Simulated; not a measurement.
A structure of InTe on InTe (facing atoms over hollows or bridges; InTe a predicted or substrate-bound sheet, here free) off equilibrium:

```yaml
crystal:
  lattice:
    - [4.31236, 0.00000, 0.00000]
    - [-2.15618, 3.73461, 0.00000]
    - [0.00000, 0.00000, 32.46000]
  atoms:
    - { symbol: Te, position: [0.66667, 0.33333, 0.27726] }
    - { symbol: In, position: [0.33333, 0.66667, 0.31978] }
    - { symbol: In, position: [0.33333, 0.66667, 0.40665] }
    - { symbol: Te, position: [0.66667, 0.33333, 0.44917] }
    - { symbol: Te, position: [0.00000, 0.33333, 0.55083] }
    - { symbol: In, position: [0.66667, 0.66667, 0.59335] }
    - { symbol: In, position: [0.66667, 0.66667, 0.68022] }
    - { symbol: Te, position: [0.00000, 0.33333, 0.72274] }
```

These are PBE+D3(BJ) (plane waves to 420 eV, PAW) values and carry that method's errors. Spin–orbit coupling is left out. Its k-point mesh 9×9×1, Fermi–Dirac width 0.01 eV. A dipole correction is on.

Problem. What forces act on the atoms (eV/Å, in the order given)?

Solution. 
```json
[
 {"atom": "Te1", "Fx": "-0.004", "Fy": "0.002", "Fz": "-0.137"},
 {"atom": "In2", "Fx": "-0.013", "Fy": "0.003", "Fz": "0.276"},
 {"atom": "In3", "Fx": "0.017", "Fy": "-0.018", "Fz": "-0.314"},
 {"atom": "Te4", "Fx": "-0.178", "Fy": "0.013", "Fz": "0.001"},
 {"atom": "Te5", "Fx": "0.178", "Fy": "0.013", "Fz": "-0.001"},
 {"atom": "In6", "Fx": "-0.017", "Fy": "-0.018", "Fz": "0.314"},
 {"atom": "In7", "Fx": "0.013", "Fy": "0.003", "Fz": "-0.277"},
 {"atom": "Te8", "Fx": "0.004", "Fy": "0.002", "Fz": "0.137"}
]
```
